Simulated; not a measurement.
KTaO₃ (Pm-3m): electron mass 0.484 mₑ, hole mass 2.03 mₑ, dielectric constants ε∞ = 5.45 and ε₀ = 202, effective LO phonon energy 79 meV (band masses from r2SCAN with spin-orbit coupling, rigid bands in cell and atoms relaxed with r2SCAN; dielectric constants and zone-centre modes from LDA on its own relaxed cell).

Estimate a shallow donor's binding energy, its radius and the Mott density in the hydrogenic model.

E_d = 13.606 eV × m/ε₀² = 0.161 meV and a = 0.0529 nm × ε₀/m = 22.1 nm; n^(1/3) a = 0.26 gives 1.6e15 cm⁻³. The orbit spans many cells, as the model needs, but the result hangs on ε₀, which a soft polar mode sets. The value here is harmonic, from the LDA cell. KTaO₃ is a quantum paraelectric whose real ε₀ rises strongly on cooling, so at low temperature the binding energy and the Mott density are far lower than these.

Bracket the exciton binding energy.

The reduced mass is 0.391 mₑ, which gives 0.130 meV with ε₀ and 179 meV with ε∞. The phonon energy lies between the two, so neither limit holds, and the model's value lies between them.

Isotropic masses (harmonic means over directions) and a parabolic band; the masses carry the functional's gap error.
